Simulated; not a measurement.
Input of the mobility step, the program with LDA, finite-displacement electron-phonon coupling, linearised Boltzmann equation, C (Fd-3m). Condition of this run: hydrostatic pressure 50 GPa (the target of the relaxation).

Input:
```
crystal:
  lattice:
    - [0.0, 1.7132251692, 1.7132251692]
    - [1.7132251692, 0.0, 1.7132251692]
    - [1.7132251692, 1.7132251692, 0.0]
  atoms:
    - { symbol: C, position: [0.0, 0.0, 0.0] }
    - { symbol: C, position: [0.25, 0.25, 0.25] }
kpoints:
  mp_grid: { grid: [8, 8, 8] }
hamiltonian:
  xc: lda
  pseudopotentials: { kind: paw }
scf:
  occupations: { method: fixed }
phonons:
  supercell: [4, 4, 4]
  carrier_mobility: { temperatures: [150, 200, 250, 300, 350, 400, 500, 600] }
```

An excerpt of its output:

```
--- Carrier mobility (electrons): potentials and phonons of a 4×4×4 supercell ---
  scattering by the run's harmonic phonons alone; scattering by impurities, by other carriers and their screening is left out, and so is spin–orbit coupling
  band edge at 19.7322 eV
  valley at (0.0000 0.3667 0.3667), 6 points alike, 0.00 meV above the edge
  a displaced site's charge and quadrupole, each over the dielectric constant: up to 0.000 e and 0.186 e·Å; the charges' sum missed by 0.136 e
  the run chose the mesh 120×120×120 (1.4 steps from a valley's bottom to the thermal energy of 150 K, as the couplings on a denser one leave too little of the memory); type phonons.carrier_mobility.mesh for another
  mobility, cm²/(V·s), of a tensor a third of its trace; what the velocities' spread within the cells of the mesh adds; mean energy transported, in kT; Lorenz number, in (k/e)²:
           mesh  steps/k_T     T (K)         cm⁻³     solution         MRTA        SERTA  in cells    energy    Lorenz
    120×120×120       1.40    150.00          few     5.2222e3     5.1994e3     5.1347e3    8.88 %     1.960     1.920
    120×120×120       1.61    200.00          few     3.2829e3     3.2707e3     3.2291e3    6.71 %     1.961     1.887
    120×120×120       1.81    250.00          few     2.2701e3     2.2621e3     2.2341e3    5.37 %     1.952     1.809
    120×120×120       1.98    300.00          few     1.6482e3     1.6425e3     1.6236e3    4.47 %     1.932     1.691
    120×120×120       2.14    350.00          few     1.2290e3     1.2246e3     1.2119e3    3.82 %     1.906     1.556
    120×120×120       2.28    400.00          few     9.3329e2     9.2987e2     9.2131e2    3.33 %     1.874     1.428
    120×120×120       2.55    500.00          few     5.6449e2     5.6234e2     5.5854e2    2.67 %     1.805     1.238
    120×120×120       2.80    600.00          few     3.6329e2     3.6194e2     3.6023e2    2.26 %     1.741     1.142
       60×60×60       0.70    150.00          few     5.7660e3     5.7363e3     5.7562e3   34.64 %     1.843     1.894
       60×60×60       0.81    200.00          few     3.4964e3     3.4812e3     3.4918e3   26.92 %     1.880     1.890
       60×60×60       0.90    250.00          few     2.3690e3     2.3595e3     2.3655e3   21.85 %     1.894     1.821
       60×60×60       0.99    300.00          few     1.6968e3     1.6903e3     1.6940e3   18.21 %     1.893     1.703
       60×60×60       1.07    350.00          few     1.2538e3     1.2490e3     1.2514e3   15.53 %     1.879     1.566
       60×60×60       1.14    400.00          few     9.4616e2     9.4247e2     9.4414e2   13.50 %     1.856     1.436
       60×60×60       1.28    500.00          few     5.6826e2     5.6601e2     5.6705e2   10.75 %     1.796     1.241
       60×60×60       1.40    600.00          few     3.6453e2     3.6313e2     3.6391e2    9.05 %     1.736     1.143
  SERTA leaves out what is scattered into a state
  not converged in the mesh: from the mesh of half the divisions the mobility moves by up to 10.41 %; 8.9 % of it stand in the velocities' spread within the cells; MRTA moves by up to 10.33 %; SERTA moves by up to 12.10 % and is not to be used
  the changes of the potential over all sites missed a rigid shift's by 0.00 % (the site terms' by 0.41 %)
  the long waves of the potentials, up to 0.794 1/Å, are read off 3 elongated supercells
  the phonons are corrected at the wavevectors of the elongated supercells: the repeat alone misses a frequency there by up to 2.66 %, and what leaves one of them out by up to 1.70 %
```

Scattering by harmonic phonons alone: no impurities, screening or carrier-carrier scattering, bands fixed at 0 K. From a coarser fine mesh the values given move by up to 10 %, most at 150 K. The mesh was bound by memory.
